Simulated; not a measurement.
**LiF, response to strain**

Start from LiF in the rock salt structure (space group Fm-3m, No. 225; a = 4.068 Å). Axes: x, y, z lie along the cube axes.

Strains are applied to the cell and any free atomic positions relax; under biaxial strain the out-of-plane vector relaxes too.

Method: PBE (PAW; 420 eV plane waves; no spin-orbit coupling).

```json
[
 {"biaxial strain, plane normal [111], relaxed out of plane (%)": "0", "out-of-plane strain (%)": "0.00"},
 {"biaxial strain, plane normal [111], relaxed out of plane (%)": "0.42", "out-of-plane strain (%)": "-0.16"},
 {"biaxial strain, plane normal [111], relaxed out of plane (%)": "0.83", "out-of-plane strain (%)": "?"},
 {"biaxial strain, plane normal [111], relaxed out of plane (%)": "1.25", "out-of-plane strain (%)": "-0.46"},
 {"biaxial strain, plane normal [111], relaxed out of plane (%)": "1.67", "out-of-plane strain (%)": "-0.62"},
 {"biaxial strain, plane normal [111], relaxed out of plane (%)": "2.08", "out-of-plane strain (%)": "-0.77"},
 {"biaxial strain, plane normal [111], relaxed out of plane (%)": "2.5", "out-of-plane strain (%)": "-0.93"}
]
```

Q: Fit ε⊥ = −νε + γε² (strains in %) to the rows shown and predict the withheld row.

A: Least squares on the printed values gives ν = 0.37 (the biaxial Poisson response) and γ = -0.001 (largest residual 0.00 %); this predicts -0.31 %, and the run gives -0.31 %, in agreement.

Stability against distortions was not tested.
